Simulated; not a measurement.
Band structure of GaS (P6_3/mmc, 8 atoms in the cell).

```xyz
8
Lattice="3.6389 0.0000 0.0000 -1.8194 3.1514 0.0000 0.0000 0.0000 16.2180" Properties=species:S:1:pos:R:3 pbc="T T T"
Ga     0.0000     2.1009     5.2944
Ga     1.8194     1.0505    10.9237
Ga     1.8194     1.0505    13.4034
Ga     0.0000     2.1009     2.8146
S      0.0000     2.1009    14.4851
S      1.8194     1.0505     1.7329
S      1.8194     1.0505     6.3761
S      0.0000     2.1009     9.8419
```

Method: revPBE, default PAW files made with PBE (plane waves).

Settings: kpoints.mp_grid.grid = 10 10 2; hamiltonian.xc = revpbe; hamiltonian.pseudopotentials = {kind: paw} (the program's default PAW files); scf.occupations.method = fixed; kpoints.band_path.npoints = 16.

The starting cell comes from a database of computed structures (which also holds hypothetical and non-ambient phases and stackings), without a prior relaxation at this level. Its lattice was rescaled by a random factor within 2.5 % of one.

Task: Predict the gap along the standard path and the places of the band edges.

Result: The gap along the path is 1.73 eV, direct at Γ to within 0.01 eV.

Levels in eV from the top of the valence band on the path, bands 35 to 42:
```
point     35     36     37     38    39    40    41    42
-----  -----  -----  -----  -----  ----  ----  ----  ----
Γ      -1.30  -1.30  -1.00   0.00  1.73  2.25  2.97  3.07
M      -2.40  -2.15  -1.79  -1.49  1.90  2.02  2.22  2.43
K      -2.06  -2.06  -1.77  -1.77  2.20  2.51  3.31  3.31
A      -1.32  -1.32  -0.51  -0.51  2.04  2.04  3.02  3.02
L      -2.29  -2.29  -1.64  -1.64  2.05  2.05  2.23  2.23
H      -2.14  -2.14  -1.70  -1.70  2.34  2.34  3.27  3.27
```

Keys are those of the program.
